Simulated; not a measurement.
Unnamed-code run on CdF₂ (Fm-3m, 3 atoms in the cell): self-consistent single point.

Level of theory: PBEsol with spin-orbit coupling, PAW files made with PBE (plane waves; the unnamed code).

```
CdF2
1.0
    0.00000     2.72077     2.72077
    2.72077     0.00000     2.72077
    2.72077     2.72077     0.00000
Cd F
1 2
Direct
  0.00000   0.00000   0.00000
  0.25000   0.25000   0.25000
  0.75000   0.75000   0.75000
```

Reference input (self-consistent single point, DFT, PBEsol, plane waves, PAW files made with PBE): basis.ecutwfc = 420 eV; kpoints.mp_grid.grid = 7 7 7; hamiltonian.xc = pbesol; hamiltonian.pseudopotentials = {kind: paw} (the program's default PAW files); scf.occupations.method = fermi_dirac; scf.occupations.width = 0.02 eV. This run's input differs from it in these lines:

Unnamed-code input:
```diff
@@ -16,3 +16,6 @@
   xc: pbesol
-  pseudopotentials: { paw: { folder: ./paw }, kind: paw }
+  pseudopotentials: { paw: { folder: ./paw }, kind: paw_fr }
+magnetization:
+  noncollinear: true
+  spin_orbit: true
 scf:
```

Output, abridged:

```
SCF iter   1: F=—  HF=-9794.192730 eV  |F-HF|=—  |Δ(HF+E_count)|=         —  Δρ=2.27e-1  dr2=1.78e1  dr2_m=0.00e0 (ungated)  ethr=3.10e-3  |M|=0.00e0 ∫|m|=0.00e0 μB  |m|>n=0.0e0 m-floor=0.0e0 τ_xc=0.0e0  β_m=0.30  ⟨swp⟩=7.7  Hψ=2055  notcnv=0
all-band conjugate gradients solve this SCF's bands
preconditioner: auto → none
   [... lines left out ...]
SCF iter   7: F=—  HF=-9788.561996 eV  |F-HF|=—  |Δ(HF+E_count)|=   1.56e-5  Δρ=2.75e-5  dr2=2.22e-7  dr2_m=0.00e0 (ungated)  ethr=4.34e-8  |M|=0.00e0 ∫|m|=0.00e0 μB  |m|>n=0.0e0 m-floor=0.0e0 τ_xc=0.0e0  β_m=0.87  ⟨swp⟩=2.5  Hψ=731  notcnv=0  defer=72
SCF iter   8: F=-9788.561996 eV  HF=-9788.561996 eV  |F-HF|=1.10e-9  |Δ(HF+E_count)|=   1.07e-8  Δρ=1.79e-6  dr2=1.67e-9  dr2_m=0.00e0 (ungated)  ethr=2.94e-10  |M|=0.00e0 ∫|m|=0.00e0 μB  |m|>n=0.0e0 m-floor=0.0e0 τ_xc=0.0e0  ⟨swp⟩=10.1  Hψ=1921  notcnv=0
SCF 1 converged in 8 iterations: F = -9788.561996 eV  dr2 = 1.67e-9
Magnetization: |M| = 0.0000 μB,  M = (+0.0000, +0.0000, +0.0000) μB
Absolute magnetization: 0.0000 μB (∫|m|)
  site 0: m = (+0.0000, +0.0000, +0.0000) μB, |m| = 0.0000 μB  (R = 0.97 Å)
  site 1: m = (+0.0000, +0.0000, +0.0000) μB, |m| = 0.0000 μB  (R = 0.97 Å)
  site 2: m = (+0.0000, +0.0000, +0.0000) μB, |m| = 0.0000 μB  (R = 0.97 Å)
Free energy (F): -9788.561996 eV
Internal energy: -9788.561996 eV  (E = F + TS)
E sigma→0 (E₀):  -9788.561996 eV
Fermi energy:    7.283380 eV
--- Forces (eV/Å), atoms counted from 1 ---
  atom   1  Cd     0.00000000    -0.00000000     0.00000000
   [... zero for the other atoms too ...]
--- Stress (GPa, compression-positive) ---
       -3.213893       0.000000       0.000000
        0.000000      -3.213893       0.000000
       -0.000000       0.000000      -3.213893
  P = ⅓ Tr σ = -3.2139 GPa (-32.139 kbar)
  The stress holds the Pulay correction. Without it, at fixed plane waves, as pw.x and ABINIT print it: P = -3.6630 GPa
```

The run converged in 8 iterations. Against the reference run the pressure moves little (-3.20 to -3.21 GPa) and the gap on the mesh hardly changes (2.890 to 2.886 eV).

The starting cell comes from a database of computed structures (which also holds hypothetical and non-ambient phases and stackings), without a prior relaxation at this level. Its lattice was rescaled by a random factor within 2.5 % of one. With a pressure of about -3 GPa the cell is away from its equilibrium volume at this level. The unnamed code's pressure includes its estimate of the finite-basis (Pulay) stress.
